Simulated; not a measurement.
Start of a relaxation of zinc blende GaAs, (110) cell, strained to MgSe (held in plane at the lattice of MgSe):

```yaml
crystal:
  lattice:
    - [4.23930, 0.00000, 0.00000]
    - [0.00000, 5.99490, 0.00000]
    - [0.00000, 0.00000, 3.93901]
  atoms:
    - { symbol: Ga, position: [0.00000, 0.00000, 0.00000] }
    - { symbol: As, position: [0.50000, 0.25000, 0.00000] }
    - { symbol: Ga, position: [0.50000, 0.50000, 0.50000] }
    - { symbol: As, position: [0.00000, 0.75000, 0.50000] }
```

All values below come from PBE (plane waves to 420 eV, PAW). Spin–orbit coupling is left out. Its k-point mesh 7×5×8, Fermi–Dirac width 0.01 eV.

Held fixed: cell quantities a, b, angles; free forces relaxed under 0.01 eV/Å.

What does it relax into, and how much energy is released?

The energy falls by 0.022 eV, and the end has space group Imm2, which the start had and the run cannot lower.

```yaml
crystal:
  lattice:
    - [4.23930, 0.00000, 0.00000]
    - [0.00000, 5.99490, 0.00000]
    - [0.00000, 0.00000, 3.99235]
  atoms:
    - { symbol: Ga, position: [0.00000, 0.00298, 0.00000] }
    - { symbol: As, position: [0.50000, 0.24702, 0.00000] }
    - { symbol: Ga, position: [0.50000, 0.50298, 0.50000] }
    - { symbol: As, position: [0.00000, 0.74702, 0.50000] }
```
